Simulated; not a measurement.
## A computed series for PtSe2: pressure series

Start from PtSe2 in the CdI2 type structure (space group P-3m1, No. 164; a = 3.731 Å, c = 5.256 Å; layered, stacked along the Cartesian z axis).

Cell and atoms are relaxed at each pressure.

Level of theory: r2SCAN+rVV10, PAW, 500 eV (no spin-orbit coupling).

Two rows of this table had their results exchanged by mistake.

```
pressure           volume per atom (Å³)  shortest distance (Å)  band gap
-----------------  --------------------  ---------------------  --------
pressure −1 GPa                   22.53                  2.516   0.34 eV
pressure 0.9 GPa                  20.43                  2.513      zero
pressure 2.1 GPa                  19.88                  2.510      zero
pressure 4.5 GPa                  16.10                  2.430      zero
pressure 9 GPa                    18.28                  2.487      zero
pressure 15 GPa                   17.46                  2.469      zero
pressure 22.5 GPa                 16.70                  2.448      zero
pressure 30 GPa                   19.16                  2.502      zero
```

Problem. Which two?

Solution. The rows for pressure 4.5 GPa and pressure 30 GPa: the volume has to fall steadily with pressure, so 19.16 Å³ belongs to pressure 4.5 GPa and 16.10 Å³ to pressure 30 GPa.

Spin-orbit coupling, missing from the scalar runs, can matter with Pt. Load acts through the strain it causes; cell and atoms are relaxed under it. Whether these cells are dynamically stable was not tested. No other phases were tried under pressure. The final runs are not spin-polarised.
